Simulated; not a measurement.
Defect: interstitial Cu in corundum, charge state +1. The step: several atoms move together, Cu the farthest; the atom moves 2.57 Å along (0.32, 0.61, -0.01) of the unit cell; at the end the Cu atom holds a host Al site and a host atom stands off its site; the moving atom starts with neighbours 2 Al at 2.21; 6 O at 2.09 Å and ends with Al at 2.21, Al at 2.35; O at 1.94, O at 1.97, O at 2.06, O at 2.09, O at 2.27, O at 2.34 Å. A PBE band (plane-wave PAW, the Γ point alone, 120 host sites, 82 SCF runs with any check of the saddle's order, static, no finite-size correction) gives a forward barrier of 1.66 eV. The saddle point's order was not checked. The charge state is imposed; whether it is stable for some Fermi level was not computed. Sites that were not tried may lie lower.

Single points at the band's start and saddle point can refine it. Rough cost of one point, in units of the band's mean SCF on the same machine:

```json
[
 {"Level": "PBE, a 2×2×2 k-point mesh shifted by half a step along c", "Cost of one point": "about 10"},
 {"Level": "r2SCAN at 500 eV, the Γ point alone", "Cost of one point": "about 4"}
]
```

Task: Which of these move the barrier by more than 0.1 eV, and how far does each move it?

Result: Not one does. PBE, a 2×2×2 k-point mesh shifted by half a step along c: +0.01 eV; r2SCAN at 500 eV, the Γ point alone: +0.05 eV. Each functional is compared with PBE at the same k-points.

The program is a quantum-chemistry and plane-wave code.
